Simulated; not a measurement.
Start of a relaxation of wurtzite CdS, (0001) cell, strained to CdS -2.0% (held in plane at the lattice of CdS strained by -2 %):

```yaml
crystal:
  lattice:
    - [4.11237, 0.00000, 0.00000]
    - [-2.05618, 3.56141, 0.00000]
    - [0.00000, 0.00000, 6.92466]
  atoms:
    - { symbol: Cd, position: [0.33333, 0.66667, 0.00000] }
    - { symbol: S, position: [0.33333, 0.66667, 0.37600] }
    - { symbol: Cd, position: [0.66667, 0.33333, 0.50000] }
    - { symbol: S, position: [0.66667, 0.33333, 0.87600] }
```

All values below come from PBE (plane waves to 420 eV, PAW). No spin–orbit coupling. Its k-point mesh 9×9×5, Fermi–Dirac width 0.01 eV.

Held fixed: cell quantities a, b, angles; free forces relaxed under 0.01 eV/Å.

What does it relax into, and how much energy is released?

The energy falls by 0.011 eV, and the end has space group P6_3mc, which the start had and the run cannot lower.

```yaml
crystal:
  lattice:
    - [4.11237, 0.00000, 0.00000]
    - [-2.05618, 3.56141, 0.00000]
    - [0.00000, 0.00000, 6.94995]
  atoms:
    - { symbol: Cd, position: [0.33333, 0.66667, 0.00403] }
    - { symbol: S, position: [0.33333, 0.66667, 0.37197] }
    - { symbol: Cd, position: [0.66667, 0.33333, 0.50403] }
    - { symbol: S, position: [0.66667, 0.33333, 0.87197] }
```
